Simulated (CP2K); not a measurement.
Short convergence ladders for the (110) slab of ZnSe (cut from a parent of space group no. 216; 8 atoms in the cell)

```
ZnSe
1.0
    5.64165     0.00000     0.00000
    0.00000     3.98925     0.00000
    0.00000     0.00000    19.98390
Se Zn
4 4
Direct
  0.25000   0.25000   0.35028
  0.75000   0.75000   0.45009
  0.25000   0.25000   0.54991
  0.75000   0.75000   0.64972
  0.00000   0.25000   0.45009
  0.50000   0.75000   0.35028
  0.00000   0.25000   0.64972
  0.50000   0.75000   0.54991
```

Base method: LDA (Pade form), GPW, TZVP-MOLOPT-SR-GTH basis, GTH-PADE potentials (GTH_POTENTIALS) (CP2K).

Base settings: CUTOFF = 600 Ry; REL_CUTOFF = 60 Ry; SMEAR/METHOD = FERMI_DIRAC; ELECTRONIC_TEMPERATURE = 116.05 K; KPOINTS/SCHEME = MONKHORST-PACK 2 3 1; GAMMA_CENTERED = T; XC_FUNCTIONAL = PADE; Se/BASIS_SET = TZVP-MOLOPT-SR-GTH; Se/POTENTIAL = GTH-PADE-q6; Zn/BASIS_SET = TZVP-MOLOPT-SR-GTH.

Core times come from one kind of shared machine, to one figure; runs under 30 s give none. Their scatter is as large as any trend along the cutoff ladder, where 720 Ry seems to cost more than 900 Ry.

**The vacuum**

The mesh stays at the base's, so the ladder's end is converged at best in this setting alone.

Only quantities that move along the ladder and can be compared are tabulated; forces are left out, as grid noise moves with the cell; the gap is left out on so coarse a mesh.

```tsv
vacuum between outermost atoms (Å)	free energy less the last step's (meV/atom)	core time / last (rough)
3.0	-65.31	0.4
4.0	-8.83	0.3
5.0	-1.23	0.3
6.0	-0.37	0.3
7.0	-0.11	0.5
10.0	-0.01	0.3
14.0	0.00	0.6
20.0	-0.02	0.7
30.0	0.00	1
```

Smallest vacuum between outermost atoms (Å) that holds the free energy within 0.5 meV/atom of the last step, with all finer ones: 6.0, at about 0.3 of the last step's time; the step before is off by 1.2 meV/atom.

**The k-point mesh**

Moved along: GAMMA_CENTERED.

Only quantities that move along the ladder and can be compared are tabulated.

```tsv
KPOINTS/SCHEME	free energy less the last step's (meV/atom)	largest difference of a force vector from the last step's (eV/Å)
MONKHORST-PACK 1 2 1	142.80	0.386
MONKHORST-PACK 2 2 1	134.66	0.184
MONKHORST-PACK 2 3 1	29.32	0.040
MONKHORST-PACK 3 3 1	28.73	0.038
MONKHORST-PACK 3 4 1	7.82	0.012
MONKHORST-PACK 3 5 1	2.68	0.006
MONKHORST-PACK 5 6 1	0.80	0.002
MONKHORST-PACK 6 8 1	0.13	0.001
MONKHORST-PACK 8 11 1	0.01	0.000
MONKHORST-PACK 11 16 1	0.00	0.000
```

Coarsest KPOINTS/SCHEME that holds the forces within 0.005 eV/Å of the last step, with all finer ones: MONKHORST-PACK 5 6 1; the step before is off by 0.006 eV/Å.

Coarsest KPOINTS/SCHEME that holds the free energy within 2 meV/atom of the last step, with all finer ones: MONKHORST-PACK 5 6 1; the step before is off by 2.7 meV/atom.

Two neighbours can agree and both be off: MONKHORST-PACK 2 3 1 and MONKHORST-PACK 3 3 1 differ by 0.59 meV/atom in the free energy, yet lie about 29 meV/atom from the last step.

**The cutoff of the density grid**

The mesh stays at the base's, so the ladder's end is converged at best in this setting alone.

Only quantities that move along the ladder and can be compared are tabulated; the gap is left out on so coarse a mesh.

```tsv
CUTOFF	largest difference of a force vector from the last step's (eV/Å)	core time / last (rough)
300 Ry	0.097	0.5
360 Ry	0.054	0.5
420 Ry	0.014	1.0
510 Ry	0.005	0.6
600 Ry	0.002	1
720 Ry	0.001	2
900 Ry	0.000	1
```

Coarsest CUTOFF that holds the forces within 0.01 eV/Å of the last step, with all finer ones: 510 Ry; the step before is off by 0.014 eV/Å.

On the base run: the starting cell has typed, rounded lattice constants, without a prior relaxation at this level. The slab is cut from that crystal, and its faces are unrelaxed. Its lattice was rescaled by up to half a per cent. Spin polarisation is off, though cut faces can carry moments; a gap of a slab can lie between surface states. Values carry the incompleteness of an atom-centred basis. In the base run, forces exceed 1 eV/Å.

Left out of this page: 1 run of the series stopped by limits of time or memory.
